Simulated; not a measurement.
**Computed paths: O vacancy in rutile GeO2, charge state +2**

System: O vacancy in rutile GeO2 (charge state +2). These are PBE, PAW (plane waves to 420 eV) values and carry that method's errors.

Settings: 72 host sites, the relaxed PBE lattice, one k-point at (0.250, 0.250, 0.250), smearing 0.01 eV, spin-restricted, no image-charge correction. No zero-point or tunnelling terms. The charge state is imposed; whether it is stable for some Fermi level was not computed. Forms of the defect that were not tried may lie lower.

Barriers: single points on a 2×2×2 k-point mesh shifted by half a step at the bands' geometries.

| Route | Start site over the lowest site run (eV) | Hop (Å) | Forward barrier (eV) | Backward barrier (eV) | Neighbours at the start | Neighbours at the saddle | Saddle order | Forward, on the band's own sampling (eV) |
|---|---|---|---|---|---|---|---|---|
| a nearby O atom hops onto the vacant site | 0.00 | 2.04 | 0.74 | 0.74 | 2 Ge at 1.81, Ge at 2.25 Å | 2 Ge at 1.68 Å | not checked, on a symmetry element | 0.75 |
| a nearby O atom hops onto the vacant site | 0.00 | 2.58 | 1.52 | 1.52 | 2 Ge at 1.92, Ge at 1.94; O at 2.48 Å | Ge at 1.77, Ge at 2.13 Å | not checked | 1.53 |
| a nearby O atom hops onto the vacant site | 0.00 | 2.87 | 2.73 | 2.73 | Ge at 1.87, Ge at 1.88, Ge at 1.96 Å | Ge at 1.72 Å | not checked, on a symmetry element | 2.73 |
| a nearby O atom hops onto the vacant site | 0.00 | 3.32 | 4.54 | 4.54 | 2 Ge at 1.90, Ge at 1.95; O at 2.46 Å | Ge at 1.92, Ge at 2.47; O at 2.42, O at 2.43 Å | not checked, on a symmetry element | 4.53 |

Paths come from climbing-image nudged elastic band runs. Of the routes that converged and passed our checks, the lowest saddle point lies 0.74 eV above the lowest of the sites run (a nearby O atom hops onto the vacant site); other sites, such as split forms, and other routes may lie lower. A band can be held on a symmetry element, so unchecked saddle points there may be too high.

The whole set of runs took roughly 1.5 core-hours.
